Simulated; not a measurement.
Model: alpha-Al2O3(0001), fully hydroxylated, (sqrt3 x sqrt3)R30 cell, 3 oxygen layers, lowest OH layer fixed; cell 8.3 x 8.3 Å at 120°; about 4 Å thick over its heavy atoms, 18 atoms held. Method: PBE-D3(BJ) (plane waves to 420 eV, PAW). k mesh 1 x 1 x 1. The slab states are spin-polarised. Slab thickness, cell and mesh are as stated and are not converged limits. All energies are electronic energies at 0 K, without vibrations. Relaxed states are local minima reached from one prepared geometry each.

End state of this step: CH3 abstracts the H of a surface OH group. Atoms near the product:

| atom | x (Å) | y (Å) | z (Å) |
|---|---|---|---|
| O(0) | -6.363 | 5.383 | 6.227 |
| O(1) | -1.695 | 2.825 | 6.176 |
| O(2) | -4.104 | 6.981 | 6.207 |
| O(3) | -3.906 | 4.179 | 6.115 |
| O(6) | -1.681 | 5.392 | 6.214 |
| Al(10) | -4.776 | 5.566 | 5.310 |
| H(48) | -6.117 | 4.930 | 7.048 |
| H(50) | -3.135 | 6.992 | 6.312 |
| H(51) | -3.471 | 4.271 | 8.620 |
| H(52) | -5.941 | 8.466 | 7.030 |
| H(54) | -1.655 | 4.827 | 7.003 |
| H(55) | -4.480 | 2.136 | 6.303 |
| C(a0) | -3.418 | 5.124 | 9.306 |
| H(a1) | -2.393 | 5.238 | 9.680 |
| H(a2) | -4.088 | 4.957 | 10.158 |
| H(a3) | -3.717 | 6.030 | 8.767 |

What energy does it take to move CH4 into the gas, one a cell, with the surface relaxed behind it, and what are its closest contacts before it leaves?

0.17 eV. Its closest contact to the surface is H(51) to H(54) at 2.49 Å; no covalent or hydrogen bond holds it, so it is physisorbed.
